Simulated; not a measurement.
Take Sb in the A7 type structure (space group R-3m, No. 166; a = 4.329 Å, c = 11.350 Å (hexagonal axes); layered) as the base.

Level of theory: r2SCAN+rVV10, PAW, cutoff 500 eV, no SOC, earlier PAW set.

For the base:

```
Item                Value
---------------  --------
Volume per atom  30.69 Å³
```

Perturbation: I takes the place of Sb on all its sites, then cell and atoms are relaxed.

Tabulated Pauling electronegativity and covalent radius: Sb 2.05, 1.39 Å; I 2.66, 1.39 Å.

Q: Estimate the effect on the volume per atom.

A: The volume per atom rises by 7.36 Å³ (30.69 Å³ → 38.05 Å³).

Stability against distortions was not tested. As relaxed here, I is a hypothetical phase, not in the database extracts checked. All final runs are without spin polarisation. On relaxing, I left the layered A7 type: it ended in a rhombohedral structure with one atom per primitive cell and six equal neighbours at 3.42 Å, so the volume change includes this change of structure.
